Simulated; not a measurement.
A run: K with a change (biaxial strain +0.50 %, plane normal [001], relaxed out of plane); PBE, PAW, 420 eV (scalar-relativistic without spin-orbit coupling).

Input:

Input:
```yaml
crystal:
  lattice:
    - [5.3145258084, 0, 0]
    - [0, 5.3145258084, 0]
    - [2.6572629042, -2.6572629042, 2.637432584]
  atoms:
    - { symbol: K, position: [0, 0, 0] }
basis: { ecutwfc: 420, ecutrho_ratio: 4, xc_grid: 2, fft_grid_basis: typed }
kpoints: { mp_grid: { grid: [18, 18, 18] } }
hamiltonian:
  xc: pbe
  dispersion: none
  pseudopotentials: { kind: paw }
scf: { occupations: { method: fermi_dirac, width: 0.1 } }
relax: { f_tol: 0.005, max_steps: 50, cell: { stress_tol: 0.01, fix: [a, b, gamma] } }
output: { forces: true, stress: true }
checkpoint: { write: state.ck, write_every: 1000 }
```

Output (explanatory and most iteration lines left out):

```
Relaxation: its limit of steps is 50 (relax.max_steps)
Pseudopotential: K, paw, valence charge 9
Crystal: 1 atoms, lattice volume = 74.492 Å³
Basis set: ecut = 420 eV, 1481 PW (Γ), exchange–correlation on 72×72×64 points (8 copies of the dense FFT grid, shifted against one another)
Bands: 9, of which v1, the nominal top of the filled ones, is band 5 counted from 1 (4 counted from 0)
Symmetry: 16 space group operations
Space group: I4/mmm (ITA 139), of the structure as read, at distance tolerance 4.2e-5 Å
k-points: 480 of 5832
Functional: x = pbe(κ = 0.804, μ = 0.2195149727645171), c = pbe(β = 0.06672455060314922)
SCF iter   1: F=—  HF=-1537.796843 eV  |F-HF|=—  |Δ(HF+E_count)|=         —  Δρ=3.16e-4  dr2=3.78e-5  ethr=1.77e-3  ⟨swp⟩=5.1  Hψ=31579  notcnv=0
SCF iter   2: F=—  HF=-1537.796677 eV  |F-HF|=—  |Δ(HF+E_count)|=   1.66e-4  Δρ=2.49e-4  dr2=4.60e-5  ethr=4.20e-7  ⟨swp⟩=2.3  Hψ=10756  notcnv=0
SCF 1 converged in 6 iterations: F = -1537.796768 eV  dr2 = 1.00e-9
relax step   1: F+E_penalty+E_count = -1537.79676758 eV  Δ(F+E_penalty+E_count) = +0.000e0 eV  max|allowed force component| = 0.000e0 eV/Å  Δτ_max = 0.0000 Å  P = -0.026 GPa  Ω = 74.492 Å³  fix = [a, b, gamma]  reactions: a -0.028, b -0.028 GPa  (6 SCF iters, dr2 threshold 1.00e-7 eV, accepted)
[... steps on the carried basis left out ...]
relax step   3: F+E_penalty+E_count = -1537.79679897 eV  Δ(F+E_penalty+E_count) = -2.819e-5 eV  max|allowed force component| = 0.000e0 eV/Å  Δτ_max = 0.0000 Å  P = -0.006 GPa  Ω = 74.061 Å³  energy of the carried Pulay correction = +8.487e-7 eV  fix = [a, b, gamma]  reactions: a -0.009, b -0.009 GPa  (5 SCF iters, dr2 threshold 1.17e-9 eV, accepted)
Crystal: 1 atoms, lattice volume = 74.061 Å³
SCF iter   1: F=—  HF=-1537.796798 eV  |F-HF|=—  |Δ(HF+E_count)|=         —  Δρ=1.48e-6  dr2=3.56e-10  ethr=2.48e-7  ⟨swp⟩=3.2  Hψ=44716  notcnv=0
SCF iter   2: F=—  HF=-1537.796798 eV  |F-HF|=—  |Δ(HF+E_count)|=   4.01e-7  Δρ=6.48e-7  dr2=1.11e-10  ethr=3.95e-12  ⟨swp⟩=2.9  Hψ=7813  notcnv=0
SCF 4 converged in 5 iterations: F = -1537.796798 eV  dr2 = 1.88e-13
SCF converged after 5 iterations
Free energy (F): -1537.796798 eV
Internal energy: -1537.771139 eV  (E = F + TS)
E sigma→0 (E₀):  -1537.783968 eV
Entropy (-TS):   -0.025660 eV (-25.660 meV/atom)
Fermi energy:    1.735891 eV
--- Forces (eV/Å), atoms counted from 1 ---
  atom   1  K     -0.00000000     0.00000000     0.00000000
--- Stress (GPa, compression-positive) ---
       -0.008739       0.000000       0.000000
        0.000000      -0.008739       0.000000
        0.000000       0.000000       0.000260
  P = ⅓ Tr σ = -0.0057 GPa (-0.057 kbar)
--- Relaxed structure (3 steps of the walk, 3 accepted, 1 SCFs on fresh bases) ---
  cell:  # Å, volume = 74.0614 Å³
    - [5.3145258084, -3.1984693938869048e-112, -2.0676981017009225e-33]
    - [-3.1984693938869048e-112, 5.3145258084, -9.426270757754204e-34]
    - [2.6572629042, -2.6572629042, 2.6221838357476903]
  atoms:
    - { symbol: K, position: [0.0, 0.0, 0.0] }
```

Stability against distortions was not tested. The cell was made from K in the bcc (W type) structure (space group Im-3m, No. 229) by this change: biaxial strain +0.50 %, plane normal [001], relaxed out of plane.
